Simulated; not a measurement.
Several settings converged on the (001) slab of LiCl (cut from a parent of space group no. 225; 8 atoms in the cell)

```yaml
crystal:
  lattice:
    - [3.64543, 0.00000, 0.00000]
    - [-3.64543, 3.64543, 0.00000]
    - [0.00000, 0.00000, 21.73310]
  atoms:
    - { symbol: Cl, position: [0.00000, 0.50000, 0.44070] }
    - { symbol: Cl, position: [0.00000, 0.00000, 0.32209] }
    - { symbol: Cl, position: [0.00000, 0.50000, 0.67791] }
    - { symbol: Cl, position: [0.00000, 0.00000, 0.55930] }
    - { symbol: Li, position: [0.00000, 0.00000, 0.44070] }
    - { symbol: Li, position: [0.00000, 0.50000, 0.32209] }
    - { symbol: Li, position: [0.00000, 0.00000, 0.67791] }
    - { symbol: Li, position: [0.00000, 0.50000, 0.55930] }
```

Base method: PBEsol, default PAW files made with PBE (plane waves).

Base settings: basis.ecutwfc = 30.9 Ry; kpoints.mp_grid.grid = 9 9 1; hamiltonian.xc = pbesol; hamiltonian.pseudopotentials = {kind: paw} (the program's default PAW files); scf.occupations.method = fermi_dirac; scf.occupations.width = 0.0037 Ry.

The count of work is k-points × plane waves × bands × iterations; it is no time. Core times come from one kind of shared machine, to one figure; runs under 30 s give none.

**The k-point mesh**

Only quantities that move along the ladder and can be compared are tabulated.

| kpoints.mp_grid.grid | free energy less the last step's (meV/atom) | largest difference of a force vector from the last step's (eV/Å) | count of work / last |
|---|---|---|---|
| 3 3 1 | 9.75 | 0.009 | 0.033 |
| 4 4 1 | 1.29 | 0.002 | 0.066 |
| 5 5 1 | 0.19 | 0.000 | 0.057 |
| 6 6 1 | 0.03 | 0.000 | 0.11 |
| 7 7 1 | 0.01 | 0.000 | 0.094 |
| 8 8 1 | 0.00 | 0.000 | 0.16 |
| 9 9 1 | 0.00 | 0.000 | 0.14 |
| 11 11 1 | 0.00 | 0.000 | 0.20 |
| 13 13 1 | 0.00 | 0.000 | 0.26 |
| 15 15 1 | 0.00 | 0.000 | 0.34 |
| 17 17 1 | 0.00 | 0.000 | 0.49 |
| 20 20 1 | 0.00 | 0.000 | 0.62 |
| 24 24 1 | 0.00 | 0.000 | 1.0 |

Coarsest kpoints.mp_grid.grid that holds the forces within 0.005 eV/Å of the last step, with all finer ones: 4 4 1, at 0.066 of the last step's count of work; the step before is off by 0.009 eV/Å.

Coarsest kpoints.mp_grid.grid that holds the free energy within 0.5 meV/atom of the last step, with all finer ones: 5 5 1, at 0.057 of the last step's count of work; the step before is off by 1.3 meV/atom.

**The depth of the relaxed slab**

On the (001) slab of LiCl (cut from a parent of space group no. 225; 4 atoms in the cell), and deeper slabs.

In this ladder: relax = atoms; relax.f_tol = 0.02 eV/Å.

The mesh stays at the base's, so the ladder's end is converged at best in this setting alone.

Only quantities that move along the ladder and can be compared are tabulated.

```tsv
atoms	gap on the mesh (eV)	relaxation steps	core time / last (rough)
4	5.759	5	–
12	5.828	4	0.3
16	5.817	4	0.5
20	5.831	6	1
```

Smallest size that holds the gap on the mesh within 0.05 eV of the last step, with all finer ones: 12, at about 0.3 of the last step's time; the step before is off by 0.072 eV.

On the base run: the starting cell has typed, rounded lattice constants, without a prior relaxation at this level. The slab is cut from that crystal, and its faces are unrelaxed. Its lattice was rescaled by up to half a per cent. Spin polarisation is off, though cut faces can carry moments; a gap of a slab can lie between surface states.

Keys are those of the program.
